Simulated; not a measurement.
Input:

End structure of F on the unreconstructed (0001) surface of Nb2AlC (top plane Al), one in a 1x1 cell, started at the site 'top Al':

```yaml
crystal:
  lattice:
    - [3.11756, 0.00000, 0.00000]
    - [-1.55878, 2.69988, 0.00000]
    - [0.00000, 0.00000, 33.00000]
  atoms:
    - { symbol: Al, position: [0.33333, 0.66667, 0.28941] }
    - { symbol: Nb, position: [0.66667, 0.33333, 0.35691] }
    - { symbol: C, position: [0.00000, 0.00000, 0.39442] }
    - { symbol: Nb, position: [0.33333, 0.66667, 0.43186] }
    - { symbol: Al, position: [0.66667, 0.33333, 0.50006] }
    - { symbol: Nb, position: [0.33333, 0.66667, 0.56839] }
    - { symbol: C, position: [0.00000, 0.00000, 0.60625] }
    - { symbol: Nb, position: [0.66667, 0.33333, 0.64345] }
    - { symbol: Al, position: [0.33333, 0.66667, 0.71012] }
    - { symbol: F, position: [0.33333, 0.66667, 0.75994] }
```

Slab: 10 atoms, 13.9 Å thick at the start under the adsorbate; k 10x10x1, smearing 0.1 eV, dipole-corrected; 4 atoms held, the rest relaxed; symmetry of the start imposed; no spin, no spin-orbit, no U, no dispersion correction.

Negative values mean binding.

Problem. Predict the work function of the top face from PBE.

Solution. 8.86 eV

Problem. What is the computed adsorption energy against ½ F2(g) (PBE)?

Solution. -4.30 eV

Problem. What change of the work function does PBE give?

Solution. 4.73 eV
